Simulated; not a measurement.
**O on the 1x1 (10-10) surface of wurtzite ZnO (cut with top plane O + Zn), one in a 1x1 cell, started at the site 'hollow O-O-Zn-Zn-Zn'**

Host crystal: wurtzite ZnO, with a band gap (PBE, scalar-relativistic without spin-orbit coupling).

Computed with PBE (plane waves to 420 eV, PAW).

Set-up: 17 atoms, 9.4 Å thick at the start under the adsorbate (thin: gaps and levels are the slab's own); mesh 6x4x1; 0.01 eV smearing; dipole correction on; 8 atoms held, the rest relaxed; start symmetry kept, larger cells not searched; spin-polarised, ending with about 2.0 μB a cell, a value that depends on the mesh; orders that need a larger cell were not tried, no spin-orbit, no U, no dispersion correction. The slab shows no gap over 0.04 eV on its mesh. At the end it is bonded to 2 Zn. In PBE this state lies 0.51 eV over the lowest of the starts that converged ('hollow O', where the adsorbate paired with a surface O atom).

* **energy of the end state, in which the adsorbate broke or entered a bond of the host, against ½ O2(g)**: 1.67 eV
* **work function of the top face**: 7.33 eV
* **change of the step from the bottom to the top vacuum level, against the clean slab**: 1.57 eV
* **energy released by relaxation**: 1.44 eV
* **height of the binding atom over the mean of the host atoms within 0.3 Å of the top one**: 0.969 Å
* **largest move of a host atom**: 0.66 Å
* **note**: in the relaxation the adsorbate left its starting site by 1.3 Å
* **cost**: about 15 core-minutes (a rough figure)

A negative adsorption energy means that the adsorbate is more stable on the surface than in its reference.
